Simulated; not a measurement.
The structure below was relaxed with PBEsol, PAW, 420 eV (scalar-relativistic without spin-orbit coupling).

```
KLiNb2O6
1.0
    3.95678     0.00000     0.00000
    0.00000     3.95678     0.00000
    0.00000     0.00000     7.90666
Li K Nb O
1 1 2 6
Direct
  0.00000   0.00000   0.00000
  0.00000   0.00000   0.50000
  0.50000   0.50000   0.24680
  0.50000   0.50000   0.75320
  0.00000   0.50000   0.24303
  0.00000   0.50000   0.75697
  0.50000   0.50000   0.00000
  0.50000   0.50000   0.50000
  0.50000   0.00000   0.24303
  0.50000   0.00000   0.75697
```

**Question.** Find the space group and the Wyckoff positions.

**Answer.** Space group P4/mmm (No. 123); a = b = 3.957 Å, c = 7.907 Å, α = β = γ = 90.00°

```tsv
atom	site	symmetry	x	y	z
Li	1a	4/mmm	0.0000	0.0000	0.0000
K	1b	4/mmm	0.0000	0.0000	0.5000
Nb	2h	4mm	0.5000	0.5000	0.2468
O	4i	2mm.	0.0000	0.5000	0.2430
O	1c	4/mmm	0.5000	0.5000	0.0000
O	1d	4/mmm	0.5000	0.5000	0.5000
```

**Question.** Describe the coordination.

**Answer.** The crystal has 10 atoms in its conventional cell. Conventional cell: a = b = 3.957 Å, c = 7.907 Å, α = β = γ = 90.00°. Li sits in a cage of 12 O at 2.758–2.798 Å, too far for this small ion to count as bonded by the rule below, so Li is also left out of the lists for O. K is surrounded by 12 O at 2.798–2.836 Å (cuboctahedral). Nb has 6 O at 1.951–2.002 Å (octahedral). O1 is coordinated by 2 Nb at 1.979 Å and 2 K at 2.836 Å. O2 is coordinated by 2 Nb at 1.951 Å (linear). O3 is coordinated by 2 Nb at 2.002 Å and 4 K at 2.798 Å (octahedral). (Neighbours: up to the widest gap in distance over summed covalent radii, below 1.35, at either atom; cation-cation and far metal-metal contacts left out.)

These are small ordered cells, not random alloys; other orderings at the same x differ. No phonon test of stability was made. The cell was made from KNbO3 by this change: x(Li) = 0.5, 10 atoms, P4/mmm. Many cubic perovskites are stable only at high temperature; tilts and polar distortions were not tested.
